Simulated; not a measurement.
**CsSnI3: stress against strain**

CsSnI3 (cubic perovskite, Pm-3m, 43.862 Å³/atom at rest, cube axes along x, y and z) under a strain ε along a cube axis (axis z), the other axes held. LDA in a plane-wave DFT program (PAW, default set), 420 eV, 8×8×8 Γ-centred mesh, Fermi-Dirac smearing 0.05 eV; ions are relaxed within the symmetry of each cell. Stress is positive for a compressed cell.

Here s stands for strain and y for stress zz.

| strain (%) | stress zz (GPa) |
|---|---|
| -1.20 | 0.68 |
| -0.60 | 0.33 |
| 0.00 | 0.00 |
| 0.60 | -0.30 |
| 1.20 | -0.58 |
| 3.00 | ? |

### Question
Fit y against s with a straight line, and predict the withheld value at s = 3.00.

### Answer
Means: s 0, y 0.026. About the means, the sum of products is -1.8900 and the sum of squares of s is 3.6000; the slope is their ratio. Least squares gives y = 0.026 - 0.5250·s. Residuals (row less fit): 0.024, -0.011, -0.026, -0.011, 0.024; standard error 0.026 (degrees of freedom: 3). The slope gives the elastic constant C11 = 52 ± 1.4 GPa. At the withheld row, y = 0.026 - 0.5250 × 3.0 = -1.549 GPa. The calculation gives -1.32 GPa, 0.229 GPa above the prediction (11.5 % of the range of y in the table). The row lies outside the fitted rows, so this is an extrapolation. From the scatter of the fitted rows alone, a prediction at this place has a standard error of 0.051 GPa, so the miss is 4.5 times that.

One order more, fitted to all 11 runs of the series, follows each within 0.01, so the miss is the next term of a smooth law. This level leaves no gap over 0.05 eV at strain -1.20, -0.60, 0.00, 0.60, 1.20, 3.00, where the mesh may be coarse. The primitive cell can neither tilt nor turn polar against its symmetry, as such crystals can under strain. CsSnI3 is here the ideal cubic form; the compound distorts at low or room temperature. Rows are the converged runs of the series near zero and its far end; series whose fitted rows scatter by over a few per cent of the range, as at a crossing or softening among them, aren't shown in this form. Most that stay on the fit to the last digits aren't either.
